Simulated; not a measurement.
CsCl-type TlI (high-temperature phase), treated with r²SCAN+SOC (PAW).

Settings: plane-wave cutoff 560 eV, 8×8×8 k mesh, Fermi–Dirac smearing 0.01 eV, PAW data made under PBE.

Cell (relaxed at this level):

```cif
data_ITl
_chemical_formula_sum 'Tl1 I1'
_space_group_name_H-M_alt 'Pm-3m'
_space_group_IT_number 221
_space_group_name_Hall '-P 4 2 3'
_cell_length_a 4.23288
_cell_length_b 4.23288
_cell_length_c 4.23288
_cell_angle_alpha 90.000
_cell_angle_beta 90.000
_cell_angle_gamma 90.000
loop_
_atom_site_label
_atom_site_type_symbol
_atom_site_symmetry_multiplicity
_atom_site_Wyckoff_symbol
_atom_site_fract_x
_atom_site_fract_y
_atom_site_fract_z
_atom_site_occupancy
Tl1 Tl 1 a 0.00000 0.00000 0.00000 1
I1 I 1 b 0.50000 0.50000 0.50000 1
```

Estimate the smallest direct gap on the k points sampled, bulk modulus B0 and Γ–Γ gap that the calculation returns.


smallest direct gap on the k points sampled: 2.06 eV
bulk modulus B0: 20.4 GPa
Γ–Γ gap: 5.92 eV

The computed numbers hold no vibrational or temperature effects.

Computing time: very roughly 10 core-minutes.
